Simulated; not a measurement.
The reference is HgS in the zinc blende structure (space group F-43m, No. 216; a = 5.992 Å). Axes: x, y, z lie along the cube axes.

Level of theory: PBE/PAW, no SOC.

Base values:

| Item | Result |
|---|---|
| Band gap | zero |
| Shortest interatomic distance | 2.594 Å |
| Pressure | 0.0 GPa |

Modification: uniaxial strain ε_zz = −0.50 %, all other strain components held at zero, atoms relaxed at fixed cell.

Q: Estimate the effect on the band gap.

A: The band gap is still zero.

Q: What happens to the shortest interatomic distance?

A: The shortest interatomic distance shrinks by 0.004 Å, from 2.594 Å to 2.590 Å.

Q: What does the calculation give for the pressure after the change?

A: The pressure (mean of the normal stresses, compression positive) goes from zero to 0.3 GPa.

Q: How does this affect the energy relative to the base?

A: The energy stays essentially unchanged.

With Hg present, leaving out spin-orbit coupling can change the band edges. Whether these cells are dynamically stable was not tested. The final runs are not spin-polarised. Gaps under 0.05 eV, about the width of the smearing, are given as zero. A zero or small gap of HgS can be the functional's error rather than a property of the material.
